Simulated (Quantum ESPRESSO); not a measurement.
Input and output of a self-consistent single point for La₂SeO₂ (P1, 5 atoms in the cell) (Quantum ESPRESSO).

Computed with PBEsol, GBRV 1.5 ultrasoft (PBESOL) pseudopotentials (plane waves; Quantum ESPRESSO).

The change in words: atoms moved at random. Reference geometry:
```yaml
crystal:
  lattice:
    - [4.08730, 0.00000, 0.00000]
    - [-2.04365, 3.53971, 0.00000]
    - [0.00000, 0.00000, 7.16384]
  atoms:
    - { symbol: La, position: [0.66667, 0.33333, 0.71158] }
    - { symbol: La, position: [0.33333, 0.66667, 0.28842] }
    - { symbol: Se, position: [0.00000, 0.00000, 0.00000] }
    - { symbol: O, position: [0.66667, 0.33333, 0.37596] }
    - { symbol: O, position: [0.33333, 0.66667, 0.62404] }
```

Reference input (self-consistent single point, DFT, PBEsol, plane waves, GBRV 1.5 ultrasoft (PBESOL) pseudopotentials): ecutwfc = 40 Ry; ecutrho = 200 Ry; occupations = fixed; potentials = {La: la_pbesol_v1.uspp.F.UPF, Se: se_pbesol_v1.uspp.F.UPF, O: o_pbesol_v1.2.uspp.F.UPF}; K_POINTS = automatic 8 8 4 0 0 0; nbnd = 28; conv_thr = 1e-11 Ry; mixing_beta = 0.3. This run's input differs from it in these lines:

```diff
@@ -26,7 +26,7 @@
 ATOMIC_POSITIONS {crystal}
-La    0.6666666667    0.3333333333    0.7115800000
-La    0.3333333333    0.6666666667    0.2884200000
-Se    0.0000000000    0.0000000000    0.0000000000
-O     0.6666666667    0.3333333333    0.3759600000
-O     0.3333333333    0.6666666667    0.6240400000
+La    0.6607480000    0.3269660000    0.7102040000
+La    0.3300010000    0.6684870000    0.2867680000
+Se    0.0057910000    0.0078630000    0.0016620000
+O     0.6749450000    0.3387410000    0.3733320000
+O     0.3285160000    0.6579430000    0.6280340000
 K_POINTS {automatic}
@@ -34,4 +34,4 @@
 CELL_PARAMETERS {angstrom}
-   4.0873002119     0.0000000000     0.0000000000
-  -2.0436501060     3.5397058164     0.0000000000
+   4.0873000000     0.0000000000     0.0000000000
+  -2.0436500000     3.5397060000     0.0000000000
    0.0000000000     0.0000000000     7.1638400000
```

Output (repeated stretches shortened):

```
     Self-consistent Calculation

     iteration #  1     ecut=    40.00 Ry     beta= 0.30

     negative rho (up, down):  1.479E-01 0.000E+00

     total energy              =    -312.69299225 Ry
     estimated scf accuracy    <       1.41228825 Ry

     iteration #  2     ecut=    40.00 Ry     beta= 0.30

     negative rho (up, down):  1.404E-01 0.000E+00

     total energy              =    -312.98005406 Ry
     estimated scf accuracy    <       0.05031343 Ry

     iteration #  3     ecut=    40.00 Ry     beta= 0.30

     negative rho (up, down):  1.209E-01 0.000E+00

     total energy              =    -312.97329223 Ry
     estimated scf accuracy    <       0.06220414 Ry

   [... 15 blocks of this kind left out ...]

     iteration # 19     ecut=    40.00 Ry     beta= 0.30

     negative rho (up, down):  1.112E-01 0.000E+00

     total energy              =    -312.99342569 Ry
     estimated scf accuracy    <          2.3E-11 Ry

     iteration # 20     ecut=    40.00 Ry     beta= 0.30

     negative rho (up, down):  1.112E-01 0.000E+00
     End of self-consistent calculation

     Number of k-points >= 100: set verbosity='high' to print the bands.

     highest occupied, lowest unoccupied level (ev):     9.1237   11.4172

!    total energy              =    -312.99342569 Ry
     estimated scf accuracy    <          2.0E-13 Ry

     convergence has been achieved in  20 iterations

     negative rho (up, down):  1.112E-01 0.000E+00

     Forces acting on atoms (cartesian axes, Ry/au):

     atom    1 type  1   force =     0.00300151    0.00327366    0.00325562
     atom    2 type  1   force =     0.00582592    0.00060828    0.00381769
     atom    3 type  2   force =    -0.00202045   -0.00458784   -0.00284282
     atom    4 type  3   force =    -0.00657439   -0.00458506    0.00574354
     atom    5 type  3   force =    -0.00023258    0.00529097   -0.00997403

     Total force =     0.018363     Total SCF correction =     0.000001

     negative rho (up, down):  1.112E-01 0.000E+00
          total   stress  (Ry/bohr**3)                   (kbar)     P=      -27.51
  -0.00016977   0.00000733  -0.00000035          -24.97        1.08       -0.05
   0.00000733  -0.00019542   0.00001014            1.08      -28.75        1.49
  -0.00000035   0.00001014  -0.00019574           -0.05        1.49      -28.79

   JOB DONE.
```

The run converged in 20 iterations. Against the reference run the free energy rises by 3.4 meV/atom, the pressure moves little (-2.70 to -2.75 GPa), the largest force goes from 0.067 to 0.290 eV/Å and the gap on the mesh goes from 2.334 to 2.293 eV.

The starting cell comes from a database of computed structures (which also holds hypothetical and non-ambient phases and stackings), without a prior relaxation at this level. For this run, on top of that: atoms moved at random.

Cost on one core of a shared machine: roughly 7 min.
